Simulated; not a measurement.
Cell of CdI2 on Bi2Se3 (CdI2 octahedral (1T); the planes next to the gap being Se below and I above; facing atoms over hollows or bridges; layers strained to one cell), with its geometry taken from a PBE+D3(BJ) run:

```
CELL_PARAMETERS angstrom
      4.12556     0.00000     0.00000
     -2.06278     3.57284     0.00000
      0.00000     0.00000    31.94000
ATOMIC_POSITIONS crystal
  Se 0.33333 0.66667 0.28973
  Bi 0.66667 0.33333 0.33918
  Se 0.00000 0.00000 0.39977
  Bi 0.33333 0.66667 0.46024
  Se 0.66667 0.33333 0.50967
  I  0.00000 0.00000 0.60502
  Cd 0.33333 0.66667 0.66083
  I  0.66667 0.33333 0.71678
```

The numbers are results of r2SCAN (plane waves to 500 eV, PAW), not measurements. Spin–orbit coupling is left out. Its k-point mesh 9×9×1, Fermi–Dirac width 0.01 eV. A dipole correction is on.

**Question.** Give the plane-averaged electrostatic potential energy of an electron along the normal (the smooth PAW potential), about its mean over the cell, from 5 Å under the lowest atom to 5 Å over the highest.

**Answer.** (z (Å), V (eV)): (4.259, 4.05); (4.392, 4.05); (4.658, 4.05); (4.791, 4.05); (5.057, 4.05); (5.190, 4.05); (5.456, 4.05); (5.590, 4.05); (5.856, 4.05); (5.989, 4.05); (6.255, 4.05); (6.388, 4.05); (6.654, 4.04); (6.787, 4.03); (7.053, 4.01); (7.186, 3.98); (7.453, 3.90); (7.586, 3.82); (7.852, 3.52); (7.985, 3.25); (8.251, 2.22); (8.384, 1.21); (8.650, -1.03); (8.784, -1.74); (9.050, -2.62); (9.183, -2.96); (9.449, -3.67); (9.582, -4.10); (9.848, -5.10); (9.981, -5.68); (10.247, -8.13); (10.380, -10.16); (10.647, -13.48); (10.780, -14.14); (11.046, -13.12); (11.179, -11.45); (11.445, -6.73); (11.578, -4.56); (11.844, -2.46); (11.977, -2.52); (12.111, -2.80); (12.377, -3.00); (12.510, -2.98); (12.776, -2.94); (12.909, -2.96); (13.175, -3.01); (13.308, -2.97); (13.575, -2.51); (13.708, -2.52); (13.974, -4.83); (14.107, -7.06); (14.373, -11.72); (14.506, -13.29); (14.772, -14.10); (14.905, -13.33); (15.171, -9.89); (15.305, -7.90); (15.571, -5.62); (15.704, -5.06); (15.970, -4.06); (16.103, -3.65); (16.369, -2.95); (16.502, -2.61); (16.768, -1.72); (16.902, -0.98); (17.168, 1.25); (17.301, 2.15); (17.567, 2.95); (17.700, 3.05); (17.966, 2.79); (18.099, 2.38); (18.366, 0.64); (18.499, -0.59); (18.765, -2.38); (18.898, -2.67); (19.164, -2.48); (19.297, -2.44); (19.563, -3.03); (19.696, -3.47); (19.962, -3.77); (20.096, -3.59); (20.229, -3.43); (20.495, -3.75); (20.628, -4.24); (20.894, -5.19); (21.027, -5.46); (21.293, -5.25); (21.426, -4.83); (21.693, -3.80); (21.826, -3.44); (22.092, -3.48); (22.225, -3.68); (22.491, -3.51); (22.624, -3.09); (22.890, -2.42); (23.023, -2.41); (23.290, -2.64); (23.423, -2.44); (23.689, -0.81); (23.822, 0.42); (24.088, 2.36); (24.221, 2.88); (24.487, 3.45); (24.620, 3.60); (24.887, 3.77); (25.020, 3.82); (25.286, 3.87); (25.419, 3.88); (25.685, 3.89); (25.818, 3.90); (26.084, 3.90); (26.217, 3.90); (26.484, 3.90); (26.617, 3.90); (26.883, 3.90); (27.016, 3.90); (27.282, 3.90); (27.415, 3.90); (27.681, 3.90); (27.814, 3.90)
